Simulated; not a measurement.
## AlN: thickness series

Base system: AlN in the zinc blende structure (space group F-43m, No. 216; a = 4.403 Å). Axes: x, y, z lie along the cube axes.

Free-standing slabs (2 atom(s) a layer) normal to [110] with 15 Å of vacuum; in-plane cell held at bulk.

Computed with PBE, PAW, 420 eV (no SOC), earlier PAW set.

Notes on the quantities. excess energy per area of both faces: slab less bulk energy over the cell's area: twice a surface energy.

| variant | smallest direct gap | shortest interatomic distance | excess energy per area of both faces |
|---|---|---|---|
| base | 3.98 eV | 1.906 Å | – |
| 1 layer | 2.55 eV | 1.692 Å | – |
| 2 layers | 3.19 eV | 1.775 Å | 3.53 J/m² |
| 3 layers | 2.12 eV | 1.797 Å | 4.62 J/m² |
| 4 layers | 2.67 eV | 1.794 Å | 4.40 J/m² |
| 5 layers | 2.68 eV | 1.794 Å | 4.46 J/m² |
| 6 layers | 2.86 eV | 1.794 Å | 4.45 J/m² |
| 7 layers | 2.74 eV | 1.794 Å | 4.45 J/m² |

Slab and bulk use different k-meshes, which limits the precision of the excess energy. Whether these cells are dynamically stable was not tested. This is not the structure that AlN has at room temperature and ambient pressure.
